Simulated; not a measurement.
**Response to strain in CsPbBr3**

The reference is CsPbBr3 in the cubic perovskite structure (space group Pm-3m, No. 221; a = 6.003 Å). Axes: x, y, z lie along the cube axes.

Strains are applied to the cell and any free atomic positions relax.

All numbers come from PBE (PAW, no spin-orbit coupling).

Notes on the quantities. pressure: mean of the normal stresses, compression positive.

```json
[
 {"change": "base", "volume per atom": "43.26 Å³", "pressure": "0.00 GPa", "band gap": "1.78 eV"},
 {"change": "uniaxial strain ε_zz = +0.60 %", "volume per atom": "43.52 Å³", "pressure": "?", "band gap": "1.78 eV"},
 {"change": "uniaxial strain ε_zz = +1.20 %", "volume per atom": "43.78 Å³", "pressure": "-0.21 GPa", "band gap": "1.77 eV"},
 {"change": "uniaxial strain ε_zz = +1.80 %", "volume per atom": "44.04 Å³", "pressure": "?", "band gap": "1.77 eV"},
 {"change": "uniaxial strain ε_zz = +2.40 %", "volume per atom": "44.30 Å³", "pressure": "-0.39 GPa", "band gap": "1.76 eV"},
 {"change": "uniaxial strain ε_zz = +3.00 %", "volume per atom": "44.56 Å³", "pressure": "-0.48 GPa", "band gap": "1.76 eV"}
]
```

Problem. Some entries are withheld; estimate them.

Solution. 
- uniaxial strain ε_zz = +0.60 %, pressure: -0.11 GPa
- uniaxial strain ε_zz = +1.80 %, pressure: -0.30 GPa

Spin-orbit coupling, missing from the scalar runs, can matter with Pb. Whether these cells are dynamically stable was not tested. Many cubic perovskites are stable only at high temperature; tilts and polar distortions were not tested. This is not the structure that CsPbBr3 has at room temperature and ambient pressure.
